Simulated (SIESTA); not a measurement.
A self-consistent single point of HfS2 (P-3m1, 3 atoms in the cell) with SIESTA.

Level of theory: SIESTA 5.4.2 with GGA PBE with spin-orbit coupling, numerical atomic orbitals TZP, PseudoDojo PBE fully relativistic norm-conserving potentials (rewritten from UPF to PSML).

```yaml
crystal:
  lattice:
    - [3.61709, 0.00000, 0.00000]
    - [-1.80855, 3.13250, 0.00000]
    - [0.00000, 0.00000, 6.01802]
  atoms:
    - { symbol: Hf, position: [0.00000, 0.00000, 0.00000] }
    - { symbol: S, position: [0.66667, 0.33333, 0.76395] }
    - { symbol: S, position: [0.33333, 0.66667, 0.23605] }
```

Reference input (self-consistent single point, DFT, GGA PBE, numerical atomic orbitals TZP, PseudoDojo PBE standard norm-conserving potentials (rewritten from UPF to PSML)): XC.functional = GGA; XC.authors = PBE; potentials = PseudoDojo PBE standard; PAO.BasisSize = TZP; PAO.EnergyShift = 0.01 Ry; MeshCutoff = 400 Ry; kgrid.MonkhorstPack = 7 7 4; OccupationFunction = FD; ElectronicTemperature = 10 K; MaxSCFIterations = 150; SCF.Mixer.Method = Pulay; SCF.Mixer.Weight = 0.2. This run's input differs from it in these lines:

```diff
@@ -1,2 +1,2 @@
-# files in the folder: Hf.psml S.psml (PseudoDojo PBE standard)
+# files in the folder: Hf.psml S.psml (PseudoDojo PBE fully relativistic)
 SystemName  HfS2
@@ -35,2 +35,8 @@
 ElectronicTemperature        10 K
+Spin                         spin-orbit
+%block DM.InitSpin
+  1 0.00 0.00 0.00
+  2 0.00 0.00 0.00
+  3 0.00 0.00 0.00
+%endblock DM.InitSpin
```

Log, with long lists cut:

```
        iscf     Eharris(eV)        E_KS(eV)     FreeEng(eV)     dDmax    Ef(eV) dHmax(eV)
   scf:    1    -2130.305463    -2137.357639    -2137.357639  0.695980 -3.956192 11.548231
     spin moment: {S} , |S| = {    0.00000    0.00000   -0.00000 }     0.00000
   scf:    2    -2142.525740    -2140.445297    -2140.445297  0.053356 -3.936120  5.185410
     spin moment: {S} , |S| = {    0.00000    0.00000   -0.00000 }     0.00000
   scf:    3    -2141.290621    -2141.019708    -2141.019708  0.034815 -4.204897  1.095793
     spin moment: {S} , |S| = {   -0.00000   -0.00000    0.00000 }     0.00000
   [... lines left out ...]
     spin moment: {S} , |S| = {   -0.00000    0.00000   -0.00000 }     0.00000
   scf:    9    -2141.095559    -2141.095468    -2141.095468  0.000121 -4.054889  0.001795
     spin moment: {S} , |S| = {   -0.00000   -0.00000   -0.00000 }     0.00000
   scf:   10    -2141.095455    -2141.095468    -2141.095468  0.000021 -4.054504  0.000442
     spin moment: {S} , |S| = {   -0.00000    0.00000   -0.00000 }     0.00000
   scf:   11    -2141.095472    -2141.095468    -2141.095468  0.000005 -4.054606  0.000065
     spin moment: {S} , |S| = {   -0.00000    0.00000    0.00000 }     0.00000
SCF Convergence by DM+H criterion
max |DM_out - DM_in|         :     0.0000047769
max |H_out - H_in|      (eV) :     0.0000646591
SCF cycle converged after 11 iterations

Using DM_out to compute the final energy and forces

siesta: E_KS(eV) =            -2141.0955

siesta: E_KS - E_eggbox =     -2141.0955

siesta: Atomic forces (eV/Ang):
     1   -0.000000   -0.000000    0.000000
     2    0.000001   -0.000001   -0.561926
     3   -0.000001    0.000001    0.561926
   Tot   -0.000000    0.000000   -0.000000
   Max    0.561926
   Res    0.264894    sqrt( Sum f_i^2 / 3N )
   Max    0.561926    constrained

Stress tensor Voigt[x,y,z,yz,xz,xy] (kbar):      -10.41      -10.40      -27.78       -0.00        0.00        0.01
(Free)E + p*V (eV/cell)    -2140.4063
Target enthalpy (eV/cell)    -2141.0955

   [... lines left out ...]
siesta: FreeEng =     -2141.095468
   [... lines left out ...]
siesta:    -0.006495    0.000006    0.000000
siesta:     0.000006   -0.006488   -0.000000
siesta:     0.000000   -0.000000   -0.017336

siesta: Cell volume =         68.187304 Ang**3

siesta: Pressure (static):
siesta:                Solid            Molecule  Units
siesta:           0.00011007          0.00020512  Ry/Bohr**3
siesta:           0.01010635          0.01883322  eV/Ang**3
siesta:          16.19215119         30.17415052  kBar
```

The run converged in 11 iterations. Against the reference run the pressure goes from 2.68 to 1.62 GPa, the largest force goes from 0.503 to 0.562 eV/Å and the gap on the mesh goes from 1.096 to 1.015 eV. The pseudopotential set changes together with the spin-orbit coupling, so these shifts, that of the pressure above all, can't be put down to spin-orbit coupling alone.

The starting cell comes from a database of computed structures (which also holds hypothetical and non-ambient phases and stackings), without a prior relaxation at this level. Its lattice was rescaled by a random factor within 2.5 % of one. Values carry the incompleteness of an atom-centred basis.

Cost on one core of a shared machine: roughly 60 s.
